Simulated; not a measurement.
Response to strain in RbBr

The reference is RbBr in the rock salt structure (space group Fm-3m, No. 225; a = 7.018 Å). Axes: x, y, z lie along the cube axes.

Strains are applied to the cell and any free atomic positions relax.

Computed with DFT with PBE, PAW potentials and a 420 eV plane-wave cutoff, no spin-orbit coupling.

Notes on the quantities. energy relative to the base: free energy F.

```tsv
case	energy relative to the base	band gap	volume per atom
base	0 meV/atom	4.19 eV	43.20 Å³
tensor shear ε_xy = +0.57 %	+0.1 meV/atom	4.18 eV	43.20 Å³
tensor shear ε_xy = +1.14 %	+0.3 meV/atom	4.17 eV	43.20 Å³
tensor shear ε_xy = +0.86 %	+0.2 meV/atom	4.18 eV	43.20 Å³
tensor shear ε_xy = +2.00 %	+0.9 meV/atom	4.15 eV	43.18 Å³
tensor shear ε_xy = +1.43 %	+0.5 meV/atom	4.17 eV	43.19 Å³
tensor shear ε_xy = +0.29 %	0.0 meV/atom	4.19 eV	43.20 Å³
tensor shear ε_xy = +1.71 %	+0.7 meV/atom	4.16 eV	43.19 Å³
```

No phonon test of stability was made.
